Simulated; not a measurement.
A run: Zr with a change (uniaxial strain ε_xx = −1.50 %); the program, PBE, PAW, cutoff 420 eV, spin-orbit coupling left out.

Input:

Input:
```yaml
crystal:
  lattice:
    - [3.1819526023, 0, 0]
    - [-1.5909763012, 2.7976160276, 0]
    - [0, 0, 5.1787923075]
  atoms:
    - { symbol: Zr, position: [0.6666666667, 0.3333333333, 0.75] }
    - { symbol: Zr, position: [0.3333333333, 0.6666666667, 0.25] }
basis: { ecutwfc: 420, ecutrho_ratio: 4, xc_grid: 2, fft_grid_basis: typed }
kpoints: { mp_grid: { grid: [21, 21, 11] } }
hamiltonian:
  xc: pbe
  dispersion: none
  pseudopotentials: { kind: paw }
scf: { occupations: { method: fermi_dirac, width: 0.1 }, convergence: { dr2_threshold: 0.0000000002 } }
relax: { f_tol: 0.005, max_steps: 50 }
output: { forces: true, stress: true }
checkpoint: { write: state.ck, write_every: 1000 }
```

Output (explanatory and most iteration lines left out):

```
Relaxation: its limit of steps is 50 (relax.max_steps)
Pseudopotential: Zr, paw, valence charge 12
Crystal: 2 atoms, lattice volume = 46.101 Å³
Basis set: ecut = 420 eV, 925 PW (Γ), exchange–correlation on 48×48×72 points (8 copies of the dense FFT grid, shifted against one another)
Bands: 16, of which v1, the nominal top of the filled ones, is band 12 counted from 1 (11 counted from 0)
Symmetry: 8 space group operations
Space group: Cmcm (ITA 63), of the structure as read, at distance tolerance 3.6e-5 Å
k-points: 726 of 4851
Functional: x = pbe(κ = 0.804, μ = 0.2195149727645171), c = pbe(β = 0.06672455060314922)
SCF iter   1: F=—  HF=-8367.700885 eV  |F-HF|=—  |Δ(HF+E_count)|=         —  Δρ=2.66e-3  dr2=1.11e-3  ethr=1.77e-3  ⟨swp⟩=4.8  Hψ=49292  notcnv=0
SCF iter   2: F=—  HF=-8367.700216 eV  |F-HF|=—  |Δ(HF+E_count)|=   6.69e-4  Δρ=1.62e-3  dr2=4.69e-4  ethr=4.64e-6  ⟨swp⟩=2.5  Hψ=25732  notcnv=0
SCF 1 converged in 7 iterations: F = -8367.700562 eV  dr2 = 3.13e-11
relax step   1: F+E_penalty+E_count = -8367.70056203 eV  Δ(F+E_penalty+E_count) = +0.000e0 eV  max|allowed force component| = 2.820e-2 eV/Å  Δτ_max = 0.0000 Å  (7 SCF iters, accepted)
Crystal: 2 atoms, lattice volume = 46.101 Å³
SCF iter   1: F=—  HF=-8367.701088 eV  |F-HF|=—  |Δ(HF+E_count)|=         —  Δρ=7.29e-4  dr2=1.48e-4  ethr=5.91e-7  ⟨swp⟩=2.0  Hψ=45511  notcnv=0
SCF iter   2: F=—  HF=-8367.701071 eV  |F-HF|=—  |Δ(HF+E_count)|=   1.71e-5  Δρ=4.26e-4  dr2=5.60e-5  ethr=5.91e-7  ⟨swp⟩=1.0  Hψ=11616  notcnv=0
SCF 2 converged in 6 iterations: F = -8367.701064 eV  dr2 = 1.00e-11
relax step   2: F+E_penalty+E_count = -8367.70106432 eV  Δ(F+E_penalty+E_count) = -5.023e-4 eV  max|allowed force component| = 7.711e-3 eV/Å  Δτ_max = 0.0139 Å  (6 SCF iters, accepted)
Crystal: 2 atoms, lattice volume = 46.101 Å³
SCF iter   1: F=—  HF=-8367.701108 eV  |F-HF|=—  |Δ(HF+E_count)|=         —  Δρ=2.74e-4  dr2=2.10e-5  ethr=8.60e-7  ⟨swp⟩=3.2  Hψ=33967  notcnv=0
SCF iter   2: F=—  HF=-8367.701105 eV  |F-HF|=—  |Δ(HF+E_count)|=   2.83e-6  Δρ=1.60e-4  dr2=7.97e-6  ethr=8.77e-8  ⟨swp⟩=1.0  Hψ=17425  notcnv=0
SCF 3 converged in 5 iterations: F = -8367.701104 eV  dr2 = 3.62e-11
relax step   3: F+E_penalty+E_count = -8367.70110391 eV  Δ(F+E_penalty+E_count) = -3.959e-5 eV  max|allowed force component| = 1.315e-4 eV/Å  Δτ_max = 0.0052 Å  (5 SCF iters, accepted)
SCF converged after 5 iterations
Free energy (F): -8367.701104 eV
Internal energy: -8367.630603 eV  (E = F + TS)
E sigma→0 (E₀):  -8367.665853 eV
Entropy (-TS):   -0.070501 eV (-35.251 meV/atom)
Fermi energy:    14.132086 eV
--- Forces (eV/Å), atoms counted from 1 ---
  atom   1  Zr    -0.00000000     0.00013150     0.00000000
  atom   2  Zr     0.00000000    -0.00013150     0.00000000
--- Stress (GPa, compression-positive) ---
        2.089499       0.000000       0.000000
        0.000000       1.094270       0.000000
        0.000000       0.000000       1.001735
  P = ⅓ Tr σ = 1.3952 GPa (13.952 kbar)
--- Relaxed structure (3 steps of the walk, 3 accepted, 0 SCFs on fresh bases) ---
  atoms:
    - { symbol: Zr, position: [0.6632437020228062, 0.32648740404561244, 0.7500000000000001] }
    - { symbol: Zr, position: [0.33675629797719375, 0.6735125959543875, 0.25000000000000006] }
```

Whether these cells are dynamically stable was not tested. All final runs are without spin polarisation. The cell was made from Zr in the hcp (Mg type) structure (space group P6_3/mmc, No. 194) by this change: uniaxial strain ε_xx = −1.50 %.
